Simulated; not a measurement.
Mn3GeN in the anti-perovskite structure (space group Pm-3m, No. 221; run as a ferromagnet; an idealised cubic cell built from the prototype, though Mn3GeN itself is a known compound)

Mn$_{3}$GeN is taken in the cubic space group Pm-3m (No. 221), the anti-perovskite structure, Pearson symbol cP5. Lattice parameters: a = 3.765 Å, b = 3.765 Å, c = 3.765 Å, α = 90.00°, β = 90.00°, γ = 90.00°. Ge on 1a is coordinated by 12 Mn at 2.662 Å (cuboctahedral). N on 1b is surrounded by 6 Mn at 1.882 Å (octahedral). Mn on 3c sees 2 N at 1.882 Å and 8 Mn at 2.662 Å and 4 Ge at 2.662 Å. (Neighbours: up to the widest gap in distance over summed covalent radii, below 1.35, at either atom; cation-cation and far metal-metal contacts left out.)

Method: PBE/PAW, no SOC. Γ-centred 12×12×12 mesh, Fermi–Dirac width 0.05 eV.

| Property | Value |
|---|---|
| Volume per atom | 10.67 Å³ |
| Density | 7.83 g/cm³ |
| Band gap | zero |
| Magnetic state | ferromagnetic, low moment (about 0.75 μB per Mn) |
| Total energy | -3275.305 eV/atom (σ→0; compares only within this code and set-up) |

The magnetic state is the one reached from the starting moments; antiferromagnetic orders were not tried, and the real material's order can differ. The lattice parameter, volume and density belong to this low-moment state; a state with larger Mn moments would have a larger cell. Stability against distortions was not tested.
